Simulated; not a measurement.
# Thickness series in Cu2Te

The parent structure is Cu$_{2}$Te (space group P6/mmm, No. 191; a = 4.233 Å, c = 8.451 Å; a cell from a computed database, its experimental status unchecked; layered, stacked along the Cartesian z axis).

Free-standing slabs (6 atom(s) a layer) normal to the stacking axis with 15 Å of vacuum; in-plane cell relaxed.

All numbers come from r2SCAN+rVV10, no spin-orbit coupling.

| case | shortest interatomic distance | in-plane lattice parameter a | thickness between the outermost nuclei |
|---|---|---|---|
| base | 4.618 bohr | 7.998 bohr | – |
| 1 layer | 4.626 bohr | (withheld) | (withheld) |
| 2 layers | 4.621 bohr | 8.004 bohr | 12.97 Å |
| 3 layers | 4.620 bohr | 8.003 bohr | 21.43 Å |

**Question.** Fill in the withheld entries from the trend.

**Answer.** 
- 1 layer, in-plane lattice parameter a: 8.013 bohr
- 1 layer, thickness between the outermost nuclei: 4.50 Å

Stability against distortions was not tested. All final runs are without spin polarisation.
